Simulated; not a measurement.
Here is the system:

```yaml
crystal:
  lattice:
    - [4.57190, 0.00000, 0.00000]
    - [0.00000, 3.06318, 0.00000]
    - [-0.30286, 0.00000, 10.62237]
  atoms:
    - { symbol: Sn, position: [0.02671, 0.00000, 0.76234] }
    - { symbol: Si, position: [0.00000, 0.50000, 0.00000] }
    - { symbol: Sn, position: [0.97329, 0.00000, 0.23766] }
    - { symbol: Sn, position: [0.00000, 0.50000, 0.50000] }
    - { symbol: O, position: [0.81113, 0.50000, 0.85331] }
    - { symbol: O, position: [0.78968, 0.00000, 0.06101] }
    - { symbol: O, position: [0.76215, 0.50000, 0.32719] }
    - { symbol: O, position: [0.78689, 0.00000, 0.58959] }
    - { symbol: O, position: [0.21032, 0.00000, 0.93899] }
    - { symbol: O, position: [0.18887, 0.50000, 0.14669] }
    - { symbol: O, position: [0.21311, 0.00000, 0.41041] }
    - { symbol: O, position: [0.23785, 0.50000, 0.67281] }
```

No spin polarisation.

The values are results of r2SCAN+rVV10, no spin-orbit coupling, not measurements. Γ-centred 7×11×3 mesh, Fermi–Dirac width 0.05 eV.

Problem. Estimate the gap character (in this cell's own zone, which can be folded).

Solution. Indirect, k = (0, 0.182, 0) in the run's primitive reciprocal basis → Γ.

Problem. Predict the band gap.

Solution. 2.31 eV.

These are small ordered cells, not random alloys; other orderings at the same x differ. Relaxations keep the symmetry of their start, so a distortion to a lower symmetry or another phase is not found.
